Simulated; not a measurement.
Starting geometry of a relaxation of a model of amorphous Si₄₅N₆₀, as a machine-learned potential (CHGNet) left it. It is a model cell: composition and starting density were chosen by hand, and all elements were melted together.

```
N4Si3
1.0
   10.52845     0.00000     0.00000
    0.00000    10.52845     0.00000
    0.00000     0.00000    10.52845
Si N
45 60
Direct
  0.39022   0.85305   0.53080
  0.53502   0.24275   0.83822
  0.94022   0.20074   0.09565
  0.72968   0.79788   0.27397
  0.65385   0.99539   0.46185
  0.09038   0.68144   0.96959
  0.16439   0.48310   0.46227
  0.89075   0.40681   0.49139
  0.27840   0.40935   0.21438
  0.69756   0.46992   0.25122
  0.78321   0.40008   0.77046
  0.25020   0.89327   0.26534
  0.99593   0.15195   0.39086
  0.99452   0.23304   0.83359
  0.68980   0.32210   0.00647
  0.36630   0.44874   0.69255
  0.93249   0.99414   0.86026
  0.73992   0.18106   0.23475
  0.52794   0.99467   0.22166
  0.65359   0.52867   0.64320
  0.44871   0.43542   0.45269
  0.72654   0.81083   0.82547
  0.15338   0.37230   0.96077
  0.33594   0.54378   0.93306
  0.22178   0.94276   0.75050
  0.27715   0.12118   0.26810
  0.27253   0.18068   0.77997
  0.58339   0.99064   0.68822
  0.43749   0.00332   0.94595
  0.00382   0.77315   0.16506
  0.74491   0.85228   0.05470
  0.99986   0.46617   0.20419
  0.34079   0.65583   0.34227
  0.05611   0.49563   0.73814
  0.87640   0.11216   0.59525
  0.15907   0.04110   0.51298
  0.49103   0.24271   0.13496
  0.63777   0.57955   0.96771
  0.38262   0.72760   0.05753
  0.44093   0.75993   0.79438
  0.99193   0.77093   0.71272
  0.81272   0.76743   0.54745
  0.10838   0.77116   0.44182
  0.60158   0.63204   0.41997
  0.13681   0.98870   0.01841
  0.62469   0.30140   0.22748
  0.69297   0.65769   0.55213
  0.03488   0.47275   0.56785
  0.94420   0.38700   0.80978
  0.33224   0.83462   0.69224
  0.71397   0.72254   0.96074
  0.26980   0.02644   0.89343
  0.58628   0.83288   0.74714
  0.74919   0.86265   0.42620
  0.50725   0.46825   0.60565
  0.20265   0.64112   0.43367
  0.77983   0.20042   0.07033
  0.85360   0.82870   0.17431
  0.77752   0.42450   0.60956
  0.62348   0.87343   0.16884
  0.02330   0.34645   0.07651
  0.68195   0.64494   0.27963
  0.20332   0.01921   0.16048
  0.00423   0.08891   0.98334
  0.86844   0.44687   0.31624
  0.68656   0.53332   0.80740
  0.20164   0.46456   0.81565
  0.47790   0.59617   0.02145
  0.37914   0.50171   0.30705
  0.91127   0.24428   0.49807
  0.69762   0.27989   0.83703
  0.60257   0.46736   0.39598
  0.48674   0.07786   0.08559
  0.01738   0.61351   0.11328
  0.99247   0.02672   0.50629
  0.91760   0.11952   0.75315
  0.29698   0.41770   0.53794
  0.50869   0.96703   0.54175
  0.51873   0.07527   0.81680
  0.22843   0.08080   0.65650
  0.24936   0.67395   0.97695
  0.34841   0.25801   0.21793
  0.64554   0.07418   0.31906
  0.91034   0.15517   0.25304
  0.71776   0.05807   0.60137
  0.06575   0.83866   0.02446
  0.98456   0.74970   0.54586
  0.02821   0.64524   0.81315
  0.45397   0.71782   0.44670
  0.52443   0.30358   0.99076
  0.83358   0.80470   0.70732
  0.38423   0.99778   0.30707
  0.13334   0.42892   0.29983
  0.14991   0.24154   0.86337
  0.71711   0.47305   0.06997
  0.16470   0.14927   0.38731
  0.06244   0.90483   0.77713
  0.79061   0.93879   0.92002
  0.43726   0.84040   0.94899
  0.39511   0.28879   0.75882
  0.09025   0.82601   0.29025
  0.33540   0.75904   0.21263
  0.23024   0.89266   0.46855
  0.40533   0.59282   0.78562
  0.27458   0.42917   0.04838
```

Computed with PBE, scalar-relativistic without spin-orbit coupling (plane waves to 420 eV, PAW). Sampling: the zone centre alone; Fermi-Dirac width 0.02 eV; no spin polarisation. The cell is held.

Neighbours within Si-Si 2.60 Å, Si-N 2.18 Å, N-N 1.70 Å count as bonded. Two cations that share two anions don't count as bonded, nor two that share one unless they lie closer than Si-Si 2.38 Å.

### Question
What does the relaxation do?

### Answer
The energy falls by 12 meV/atom in 13 steps, and the largest force component goes from 1.05 to 0.012 eV/Å. Self-consistency was reached. Stress components of up to 5.1 GPa stay. Mean coordination at one set of cut-offs (metal atoms count anions alone where O, N, F or Cl are present): Si 4.07 to 4.07, N 3.05 to 3.05.

### Question
How do the atoms move (Å, apart from the cell's own change and a common shift)?

### Answer

| atom | dx | dy | dz |
|---|---|---|---|
| N67 | -0.51 | 0.32 | 0.63 |
| Si10 | 0.21 | 0.28 | -0.02 |
| Si6 | 0.13 | -0.24 | -0.16 |
| N46 | -0.02 | -0.15 | -0.27 |
| Si16 | 0.26 | -0.03 | -0.15 |
| Si15 | -0.14 | -0.06 | 0.27 |
| N103 | -0.09 | -0.05 | 0.27 |
| Si12 | -0.04 | -0.06 | -0.25 |
| N104 | -0.16 | -0.19 | -0.04 |
| N62 | 0.17 | 0.18 | 0.04 |
| N55 | 0.20 | 0.02 | -0.12 |
| N72 | 0.07 | 0.09 | -0.20 |
| Si4 | 0.13 | 0.18 | 0.00 |
| N88 | -0.12 | 0.09 | -0.14 |
| N61 | 0.04 | -0.15 | 0.14 |
| Si23 | -0.05 | -0.03 | 0.19 |
| N83 | -0.20 | 0.02 | 0.03 |
| Si21 | 0.12 | 0.12 | -0.10 |
| Si34 | -0.15 | 0.01 | 0.11 |
| N94 | 0.04 | 0.16 | -0.09 |
| N92 | -0.12 | -0.14 | 0.00 |
| N77 | 0.15 | -0.01 | -0.09 |
| N91 | -0.03 | 0.15 | -0.07 |
| N86 | 0.14 | -0.06 | -0.07 |
| N82 | 0.00 | -0.05 | 0.16 |
| N81 | 0.14 | 0.06 | -0.07 |
| Si18 | -0.07 | -0.12 | -0.08 |
| Si20 | 0.12 | 0.09 | -0.01 |
| N54 | 0.01 | 0.14 | -0.01 |
| N48 | 0.09 | -0.09 | 0.06 |
| N68 | 0.06 | 0.02 | -0.13 |
| Si40 | -0.04 | -0.08 | 0.11 |
| N84 | -0.07 | -0.12 | 0.02 |
| N90 | -0.14 | -0.02 | 0.02 |
| N96 | -0.08 | -0.11 | 0.00 |
| Si30 | 0.09 | -0.02 | -0.10 |
| Si37 | -0.10 | -0.09 | 0.01 |
| N58 | 0.10 | 0.05 | -0.07 |
| N70 | -0.12 | -0.02 | -0.05 |
| N105 | 0.04 | -0.05 | 0.12 |
| Si41 | -0.04 | 0.08 | -0.10 |
| Si44 | 0.04 | 0.11 | -0.04 |
| N71 | -0.08 | 0.04 | 0.08 |
| Si42 | 0.01 | 0.11 | -0.05 |
| N60 | 0.08 | 0.08 | -0.01 |
| N59 | 0.08 | 0.07 | 0.04 |
| N65 | 0.07 | 0.09 | 0.00 |
| N73 | -0.10 | -0.05 | 0.03 |
| Si3 | -0.02 | -0.11 | 0.03 |
| N49 | -0.08 | -0.08 | 0.03 |
| N93 | 0.04 | -0.07 | 0.08 |
| Si5 | -0.10 | 0.04 | 0.03 |
| N74 | 0.09 | -0.05 | -0.02 |
| N57 | 0.01 | -0.10 | -0.05 |
| N50 | 0.02 | -0.04 | 0.10 |
| Si9 | 0.04 | -0.05 | 0.09 |
| N85 | -0.10 | 0.04 | 0.03 |
| N99 | 0.09 | 0.03 | 0.05 |
| N64 | 0.03 | 0.02 | -0.10 |
| Si39 | 0.10 | 0.00 | -0.02 |
| Si1 | -0.07 | -0.04 | 0.07 |
| Si45 | 0.04 | -0.02 | -0.09 |
| N87 | -0.04 | 0.01 | -0.09 |
| N47 | 0.04 | 0.08 | -0.04 |
| Si13 | -0.06 | -0.07 | 0.01 |
| Si32 | 0.09 | -0.02 | 0.03 |
| N75 | -0.06 | 0.01 | 0.07 |
| Si36 | -0.06 | -0.04 | 0.06 |
| Si24 | -0.02 | -0.08 | 0.05 |
| Si35 | -0.09 | 0.02 | 0.02 |
| Si19 | -0.08 | -0.05 | 0.01 |
| Si28 | -0.07 | -0.04 | 0.04 |
| N63 | -0.02 | 0.03 | -0.08 |
| N69 | 0.04 | 0.04 | -0.07 |
| N78 | -0.08 | -0.02 | 0.03 |
| Si7 | 0.08 | -0.02 | 0.04 |
| Si11 | -0.05 | -0.04 | 0.05 |
| N102 | 0.01 | -0.05 | -0.06 |
| N53 | -0.04 | -0.06 | 0.03 |
| Si26 | -0.05 | -0.05 | 0.04 |
| N95 | 0.01 | 0.02 | 0.06 |
| Si38 | 0.07 | -0.01 | 0.00 |
| N98 | 0.00 | -0.01 | -0.07 |
| Si8 | 0.05 | -0.01 | 0.04 |
| Si31 | 0.05 | 0.03 | -0.04 |
| Si17 | -0.02 | 0.00 | -0.06 |
| N101 | 0.06 | 0.00 | -0.02 |
| N100 | 0.00 | 0.06 | -0.02 |
| N79 | -0.06 | 0.01 | 0.01 |
| N97 | -0.01 | 0.03 | -0.03 |
| Si27 | 0.01 | 0.03 | -0.03 |
| N76 | -0.03 | 0.03 | -0.01 |
| Si14 | 0.02 | -0.03 | 0.01 |
| Si2 | -0.02 | 0.01 | 0.03 |
| Si33 | -0.01 | 0.00 | -0.03 |
| Si43 | 0.03 | 0.01 | 0.00 |
| N51 | 0.03 | 0.01 | 0.00 |
| Si22 | -0.01 | -0.02 | -0.03 |
| N89 | -0.01 | 0.01 | -0.02 |
| N80 | -0.01 | 0.01 | 0.02 |
| Si29 | -0.02 | 0.00 | 0.00 |
| N66 | 0.01 | 0.01 | 0.00 |
| N56 | 0.01 | -0.01 | -0.01 |
| N52 | 0.00 | 0.01 | 0.00 |
| Si25 | 0.01 | -0.01 | 0.00 |
